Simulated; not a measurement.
**bcc Mo (1 1 0) on silicon (0 0 1), 2 Sr added to 5 surface sites at each interface (film strained to the substrate, faces as cut)**

A periodic stack without vacuum, bcc Mo (1 1 0) on silicon (0 0 1), 2 Sr added to 5 surface sites at each interface (film strained to the substrate, faces as cut): substrate slab Si60, film Mo50Sr4, surface cells [[0, -1], [5, 1]] and [[3, 1], [8, 6]], film strained by +1.2 and +4.6 %, faces Si/Si and Mo/Mo as cut (like faces can put a slab off its formula).

The start was prepared with a machine-learned potential, and the result is one local minimum, with the in-plane cell held and forces under 0.04 eV/Å; the film can end far from its bulk form.

Level of theory: PBE (plane waves to 420 eV, PAW). Scalar-relativistic, without spin–orbit coupling; the runs are not spin-polarised; PBE gaps are too small against experiment. Its k-point mesh 6×2×1, Fermi–Dirac width 0.05 eV.

- interface area = 74.8 Å²
- period = 28.69 Å
- gaps between the outermost planes at the two interfaces = -1.15 and -1.15 Å
- Si–Sr contacts across the interfaces within 1.22 times the sum of covalent radii = 37, mean 3.21 Å
- Mo–Si contacts across the interfaces within 1.22 times the sum of covalent radii = 32, mean 2.64 Å
- hole barrier (PBE) = 0.40 eV
- electron barrier (PBE) = 0.20 eV

```
CELL_PARAMETERS angstrom
      5.46946    -0.00093    -0.07744
      8.20064    13.66744    -0.52763
     -0.69359    -0.27422    28.72096
ATOMIC_POSITIONS crystal
  Si 0.04323 0.00997 0.03280
  Si 0.28321 0.20007 0.05325
  Si 0.43434 0.32842 0.05348
  Si 0.53268 0.63236 0.01934
  Si 0.79658 0.82341 0.03477
  Si 0.20575 0.10559 0.99065
  Si 0.48533 0.31594 0.96890
  Si 0.11672 0.72357 0.96749
  Si 0.60989 0.75007 0.97891
  Si 0.75717 0.95923 0.98488
  Si 0.55013 0.99332 0.13616
  Si 0.76580 0.18557 0.14520
  Si 0.93551 0.39176 0.14277
  Si 0.14656 0.59226 0.13257
  Si 0.34239 0.79564 0.13310
  Si 0.68336 0.08607 0.09224
  Si 0.86169 0.27863 0.09775
  Si 0.03254 0.47953 0.09191
  Si 0.20071 0.70366 0.08339
  Si 0.40651 0.90275 0.08561
  Si 0.06419 0.99555 0.23370
  Si 0.26445 0.19852 0.23674
  Si 0.45138 0.40178 0.23371
  Si 0.64668 0.60348 0.23100
  Si 0.85352 0.80020 0.23107
  Si 0.17516 0.09210 0.18945
  Si 0.35320 0.29432 0.18831
  Si 0.53196 0.50102 0.18550
  Si 0.74784 0.69695 0.18120
  Si 0.95407 0.89518 0.18342
  Si 0.57015 0.00517 0.33144
  Si 0.77455 0.20451 0.32767
  Si 0.96039 0.41111 0.32850
  Si 0.14653 0.61141 0.32620
  Si 0.36652 0.80519 0.32917
  Si 0.67140 0.09900 0.28244
  Si 0.85928 0.30532 0.28158
  Si 0.04905 0.50625 0.27915
  Si 0.25369 0.70596 0.27943
  Si 0.46398 0.90152 0.28197
  Si 0.08852 0.00686 0.42387
  Si 0.26410 0.22483 0.42311
  Si 0.45963 0.42492 0.41900
  Si 0.63800 0.62152 0.42594
  Si 0.88936 0.80568 0.42869
  Si 0.16585 0.11352 0.37843
  Si 0.38126 0.31222 0.37354
  Si 0.55185 0.52097 0.37274
  Si 0.76551 0.71051 0.37809
  Si 0.97587 0.90355 0.37852
  Si 0.71110 0.92593 0.54130
  Si 0.67381 0.09205 0.54714
  Si 0.85802 0.38480 0.54782
  Si 0.16958 0.59671 0.52811
  Si 0.41143 0.80713 0.53372
  Si 0.65616 0.09639 0.46420
  Si 0.88817 0.37712 0.46416
  Si 0.04427 0.50882 0.46595
  Si 0.26504 0.70540 0.48366
  Si 0.48441 0.89858 0.47533
  Mo 0.67826 0.33564 0.61291
  Mo 0.07220 0.43881 0.61105
  Mo 0.86790 0.64146 0.60222
  Mo 0.47008 0.53383 0.60280
  Mo 0.66090 0.83713 0.60584
  Mo 0.27373 0.73481 0.60302
  Mo 0.05983 0.93804 0.60199
  Mo 0.86921 0.14204 0.61317
  Mo 0.45739 0.04366 0.61083
  Mo 0.26923 0.23874 0.60655
  Mo 0.08308 0.19470 0.68510
  Mo 0.46940 0.29425 0.68493
  Mo 0.27272 0.49846 0.68179
  Mo 0.87490 0.39625 0.68307
  Mo 0.06976 0.69457 0.67835
  Mo 0.66914 0.59636 0.68043
  Mo 0.46649 0.79288 0.67973
  Mo 0.27604 0.99170 0.68253
  Mo 0.87671 0.89418 0.68078
  Mo 0.68017 0.09350 0.68412
  Mo 0.48571 0.04783 0.75944
  Mo 0.88378 0.14824 0.76003
  Mo 0.67930 0.35192 0.75859
  Mo 0.28058 0.24928 0.75868
  Mo 0.47809 0.55303 0.75631
  Mo 0.07941 0.45376 0.75857
  Mo 0.87590 0.65327 0.75681
  Mo 0.68243 0.85091 0.75760
  Mo 0.27781 0.75242 0.75709
  Mo 0.08454 0.94952 0.75794
  Mo 0.89050 0.90888 0.83633
  Mo 0.28395 0.00761 0.83691
  Mo 0.08089 0.20382 0.83447
  Mo 0.68950 0.10491 0.83621
  Mo 0.88893 0.40962 0.83281
  Mo 0.48818 0.30480 0.83355
  Mo 0.28770 0.50867 0.83368
  Mo 0.08826 0.70681 0.83182
  Mo 0.67866 0.60816 0.83362
  Mo 0.49299 0.80974 0.83328
  Mo 0.31079 0.76861 0.90554
  Mo 0.69940 0.86246 0.91007
  Mo 0.48140 0.06174 0.91211
  Mo 0.08146 0.96692 0.91400
  Mo 0.28161 0.26120 0.90527
  Mo 0.88909 0.16680 0.91485
  Mo 0.68136 0.36584 0.90471
  Mo 0.51003 0.56277 0.91109
  Mo 0.08961 0.46061 0.90720
  Mo 0.91169 0.65929 0.90624
  Sr 0.45026 0.31870 0.51139
  Sr 0.12257 0.13250 0.50770
  Sr 0.87698 0.38621 0.00531
  Sr 0.15462 0.54769 0.00772
```
